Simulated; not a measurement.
ZrSi2 (Cmcm, No. 63) was calculated with r²SCAN (PAW).

Run with plane-wave cutoff 600 eV, 16×16×16 k mesh, Fermi–Dirac smearing of 0.059 eV width, scalar-relativistic PAW data made under PBE.

Computed at the level's own relaxed cell.

Elastic tensor (GPa, Voigt notation, ions relaxed):

```
  249.4    76.4    85.1     0.0     0.0     0.0
   76.4   185.9    69.1     0.0     0.0     0.0
   85.1    69.1   296.1     0.0     0.0     0.0
    0.0     0.0     0.0   109.3     0.0     0.0
    0.0     0.0     0.0     0.0   124.0     0.0
    0.0     0.0     0.0     0.0     0.0   115.3
```

**Question.** Work out the Voigt, Reuss and Hill averages of the bulk and shear moduli, Young's modulus and Poisson's ratio from the printed constants.

**Answer.** K_V = [C11 + C22 + C33 + 2(C12 + C13 + C23)]/9 = [731.4 + 2 × 230.6]/9 = 132.5 GPa. G_V = [731.4 − 230.6 + 3 × 348.6]/15 = 103.1 GPa. From the compliances S = C⁻¹, K_R = 127.3 and G_R = 98.0 GPa. Hill means: K = 129.9, G = 100.5 GPa. E = 9KG/(3K + G) = 240 GPa, ν = (3K − 2G)/(6K + 2G) = 0.19, K/G = 1.29.

Note: the relaxation could not lower the start's symmetry, so the cell can be a saddle point above a distorted one.

The computed numbers hold no vibrational or temperature effects.

The program is a quantum-chemistry and plane-wave code.
